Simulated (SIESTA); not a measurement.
Input and output of a self-consistent single point for SrHI (P4mm, 6 atoms in the cell) (SIESTA).

Level of theory: GGA PBEsol, numerical atomic orbitals TZDP, PseudoDojo PBEsol standard norm-conserving potentials (rewritten from UPF to PSML) in SIESTA 5.4.2.

```
SrHI
1.0
    4.30244     0.00000     0.00000
    0.00000     4.30244     0.00000
    0.00000     0.00000     9.12510
Sr H I
2 2 2
Direct
  0.00000   0.50000   0.15016
  0.50000   0.00000   0.85532
  0.50000   0.50000   0.00000
  0.00000   0.00000   0.00000
  0.00000   0.50000   0.68477
  0.50000   0.00000   0.31523
```

Reference input (self-consistent single point, DFT, GGA PBEsol, numerical atomic orbitals TZP, PseudoDojo PBEsol standard norm-conserving potentials (rewritten from UPF to PSML)): XC.functional = GGA; XC.authors = PBEsol; potentials = PseudoDojo PBEsol standard; PAO.BasisSize = TZP; PAO.EnergyShift = 0.01 Ry; MeshCutoff = 400 Ry; kgrid.MonkhorstPack = 2 2 1; OccupationFunction = FD; ElectronicTemperature = 10 K; MaxSCFIterations = 150; SCF.Mixer.Method = Broyden; SCF.Mixer.Weight = 0.25. This run's input differs from it in these lines:

```diff
@@ -29,3 +29,3 @@
 XC.authors                   PBEsol
-PAO.BasisSize                TZP
+PAO.BasisSize                TZDP
 PAO.EnergyShift              0.01 Ry
```

The program printed (abridged):

```
reinit: Reading from file input.fdf

reinit: System Name: SrHI
reinit: System Label: SrHI

POLgen: Polarization orbital for state 1s
Split-norm parameter is too small, (degenerate 2nd zeta):   0.150000

Stopping Program from Node:    0
Stopping Program from Node:    0
```

The program stopped before any SCF iteration, while it built the basis of hydrogen. TZDP asks for a second polarization orbital, where TZP has one, and at a split norm of 0.15 this second zeta came out degenerate.

The starting cell comes from a database of computed structures (which also holds hypothetical and non-ambient phases and stackings), without a prior relaxation at this level. Its lattice was rescaled by up to half a per cent. One atom was moved a little off its site on purpose.
